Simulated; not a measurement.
H on the 1x1 (111) surface of fcc Au (the real clean face reconstructs), one in a 3x3 cell, energies for each (67.4 Å²). Energies are against ½ H2(g), without zero-point or thermal terms; each row is named by its start.

These are PBE (plane waves to 420 eV, PAW) values and carry that method's errors.

Model: 37-atom slab, 7.2 Å thick at the start under the adsorbate (thin: gaps and levels are the slab's own), 4x4x1 mesh, Fermi-Dirac 0.1 eV, dipole correction, 18 atoms held, the rest relaxed; each run with such symmetry as its start has; no spin, no spin-orbit, no U, no dispersion correction.

A negative adsorption energy means that the adsorbate is more stable on the surface than in its reference. Heights count from the host atoms within 0.3 Å of the top one.

```json
[
 {"starting site": "top Au", "E_ads (eV)": "0.36", "height (Å)": "1.67", "nearest host atom (Å)": "Au 1.60", "bonded to": "Au", "Δ work function (eV)": "0.00", "lateral drift (Å)": "0.0"},
 {"starting site": "hollow Au-Au-Au over Au at depth 2.4 Å", "E_ads (eV)": "0.22", "height (Å)": "0.82", "nearest host atom (Å)": "Au 1.90", "bonded to": "3 Au", "Δ work function (eV)": "-0.02", "lateral drift (Å)": "0.0"},
 {"starting site": "hollow Au-Au-Au over Au at depth 4.8 Å", "E_ads (eV)": "0.20", "height (Å)": "0.78", "nearest host atom (Å)": "Au 1.90", "bonded to": "3 Au", "Δ work function (eV)": "-0.02", "lateral drift (Å)": "0.0"},
 {"starting site": "bridge Au-Au (span 2.9 Å)", "E_ads (eV)": "0.25", "height (Å)": "1.05", "nearest host atom (Å)": "Au 1.78", "bonded to": "2 Au", "Δ work function (eV)": "-0.01", "lateral drift (Å)": "0.0"}
]
```
